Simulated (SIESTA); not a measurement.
A self-consistent single point of AuBr (P1, 8 atoms in the cell) with SIESTA.

Method of the run: SIESTA with GGA PBEsol, numerical atomic orbitals TZP, PseudoDojo PBEsol standard norm-conserving potentials (rewritten from UPF to PSML).

The change in words: atoms moved at random. Reference geometry:
```xyz
8
Lattice="-3.5847 3.5847 4.5839 3.5847 -3.5847 4.5839 3.5847 3.5847 -4.5839" Properties=species:S:1:pos:R:3 pbc="T T T"
Au     1.7923     3.5847     3.4380
Au     0.0000     1.7923     1.1460
Au    -1.7923     3.5847     3.4380
Au     0.0000     5.3770     1.1460
Br     3.5847     0.0000     4.1011
Br     0.0000     0.0000     6.3930
Br     0.0000     0.0000     2.7748
Br     3.5847     0.0000     0.4829
```

Reference input (self-consistent single point, DFT, GGA PBEsol, numerical atomic orbitals TZP, PseudoDojo PBEsol standard norm-conserving potentials (rewritten from UPF to PSML)): XC.functional = GGA; XC.authors = PBEsol; potentials = PseudoDojo PBEsol standard; PAO.BasisSize = TZP; PAO.EnergyShift = 0.01 Ry; MeshCutoff = 400 Ry; kgrid.MonkhorstPack = 3 3 3; OccupationFunction = FD; ElectronicTemperature = 10 K; MaxSCFIterations = 150; SCF.Mixer.Method = Broyden; SCF.Mixer.Weight = 0.2. This run's input differs from it in these lines:

```diff
@@ -18,10 +18,10 @@
 %block AtomicCoordinatesAndAtomicSpecies
-     1.792330000    3.584660000    3.437951250  1
-    -0.000000000    1.792330000    1.145983750  1
-    -1.792330000    3.584660000    3.437951250  1
-    -0.000000000    5.376990000    1.145983750  1
-     3.584660000    0.000000000    4.101063287  2
-     0.000000000   -0.000000000    6.393030787  2
-    -0.000000000    0.000000000    2.774839213  2
-     3.584660000    0.000000000    0.482871713  2
+     1.773725615    3.592094585    3.436246026  1
+    -0.071263041    1.754146202    1.138429425  1
+    -1.818512357    3.648108482    3.436942784  1
+     0.072230899    5.355811829    1.199505775  1
+     3.605562152   -0.033634865    4.044227077  2
+     0.015894382    0.024303995    6.403106276  2
+    -0.030774306   -0.022443556    2.797002539  2
+     3.622456655    0.020246160    0.464224265  2
 %endblock AtomicCoordinatesAndAtomicSpecies
```

The program printed (abridged):

```
        iscf     Eharris(eV)        E_KS(eV)     FreeEng(eV)     dDmax    Ef(eV) dHmax(eV)
   scf:    1   -17648.946013   -17715.386363   -17715.386363  1.264812 -0.894446 20.236310
   scf:    2   -17763.580856   -17744.973646   -17744.973646  0.601380 -2.672097  6.679800
   scf:    3   -17749.905775   -17748.168187   -17748.168187  0.215822 -2.859479  1.266315
   scf:    4   -17748.294950   -17748.347284   -17748.347284  0.105782 -3.502390  0.809928
   scf:    5   -17748.424428   -17748.401694   -17748.401694  0.033176 -3.327500  0.069759
   [... 12 lines left out ...]
   scf:   18   -17748.403826   -17748.403826   -17748.403826  0.000018 -3.353252  0.000197
   scf:   19   -17748.403827   -17748.403826   -17748.403826  0.000015 -3.353265  0.000154
   scf:   20   -17748.403827   -17748.403826   -17748.403826  0.000011 -3.353276  0.000123
   scf:   21   -17748.403827   -17748.403827   -17748.403827  0.000009 -3.353285  0.000098
SCF Convergence by DM+H criterion
max |DM_out - DM_in|         :     0.0000087481
max |H_out - H_in|      (eV) :     0.0000983949
SCF cycle converged after 21 iterations

Using DM_out to compute the final energy and forces

siesta: E_KS(eV) =           -17748.4038

siesta: E_KS - E_eggbox =    -17748.4038

siesta: Atomic forces (eV/Ang):
     1    0.513424    0.092833   -0.508545
     2    0.097391    0.167549   -0.242999
     3    0.537341   -0.048771    0.457379
     4   -0.053312   -0.677321   -0.569123
     5   -0.016826    0.259607    0.557411
     6   -0.410072   -0.021256   -0.438604
     7    0.023403    0.227874    0.282199
     8   -0.683585   -0.002154    0.455130
   Tot    0.007763   -0.001639   -0.007152
   Max    0.683585
   Res    0.379648    sqrt( Sum f_i^2 / 3N )
   Max    0.683585    constrained

   [... lines left out ...]
siesta: FreeEng =    -17748.403827
   [... lines left out ...]
siesta:     0.019111    0.000154    0.002026
siesta:     0.000154    0.027985    0.000198
siesta:     0.002026    0.000198    0.019394

siesta: Cell volume =        235.610359 Ang**3

siesta: Pressure (static):
siesta:                Solid            Molecule  Units
siesta:          -0.00024139         -0.00014145  Ry/Bohr**3
siesta:          -0.02216338         -0.01298739  eV/Ang**3
siesta:         -35.50965047        -20.80809973  kBar
```

The run converged in 21 iterations. Against the reference run the free energy rises by 8.3 meV/atom, the pressure goes from -3.25 to -3.55 GPa, the largest force goes from 0.239 to 0.886 eV/Å and the gap on the mesh goes from 1.948 to 1.933 eV.

The starting cell comes from a database of computed structures (which also holds hypothetical and non-ambient phases and stackings), without a prior relaxation at this level. For this run, on top of that: atoms moved at random. Spin-orbit coupling is off. Values carry the incompleteness of an atom-centred basis. With a pressure of about -4 GPa the cell is away from its equilibrium volume at this level.
